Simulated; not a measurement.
System: cubic perovskite BaZrO₃. Method: LDA (PAW).

Settings: plane-wave cutoff 520 eV, 8×8×8 k mesh, Fermi–Dirac smearing 0.01 eV, scalar-relativistic PAW data made under PBE.

Pressure at four volumes; x = ln(V/14.268 Å³). One pressure is withheld.

| V (Å³/atom) | x | P (GPa) |
|---|---|---|
| 13.412 | -0.0619 | ? |
| 13.697 | -0.0408 | 7.83 |
| 14.268 | 0.0000 | 0.00 |
| 15.124 | 0.0583 | -8.98 |

Task: Pass a parabola P(x) through the three rows shown, estimate the bulk modulus and its pressure derivative near zero pressure, and predict the withheld pressure.

Result: Slopes between the rows: (0.00 − (7.83))/(0.0000 − (-0.0408)) = -191.91 and (-8.98 − (0.00))/(0.0583 − (0.0000)) = -154.03 GPa. Their difference over the span 0.0991 is c = 37.88/0.0991 = 382.2 GPa, so P(x) = 7.83 + (-191.91)(x − (-0.0408)) + 382.2 (x − (-0.0408))(x − (0.0000)). At the middle row B = −dP/dx = −[-191.91 + 382.2 × 0.0408] = 176.3 GPa, and B′ = dB/dP = 2c/B = 4.3. At x = -0.0619 the parabola gives 12.38 GPa; the run gives 12.42 GPa. The Birch–Murnaghan fit to the energies at all volumes has B0 = 175 GPa and B′ = 4.4.

Measured, for comparison: bulk modulus 189 GPa (temperature not stated, not corrected to a static lattice; as tabulated in Sepliarsky et al. (2023), arXiv:2212.03924). Computed (rounded) less measured: bulk modulus -7 %.

Spin–orbit coupling is not included.

The program is a first-principles code.
